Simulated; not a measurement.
**A computed series for Ge: pressure series**

The parent structure is Ge in the diamond structure (space group Fd-3m, No. 227; a = 5.700 Å).

Cell and atoms are relaxed at each pressure.

Calculations: PBE-D3(BJ) (plane waves to 420 eV, PAW, without spin-orbit coupling).

Problem. Only one of these has a direct gap at this level of theory. Which?
A) P = −1 GPa
B) P = 0.3 GPa
C) P = 3 GPa
D) P = 7.5 GPa

Solution. C, P = 3 GPa. Computed: P = 3 GPa: direct at Γ; P = 7.5 GPa: indirect, Γ → L. This is PBE's picture, not that of real germanium, which is an indirect semiconductor (Γ → L) already at zero pressure. PBE puts the conduction band at Γ too low and gives no gap there.

The runs under pressure started in Fd-3m, so stability against symmetry breaking is untested there. The base at zero pressure started in C2/m and relaxed to Fd-3m at this level.

The program is an electronic-structure code.
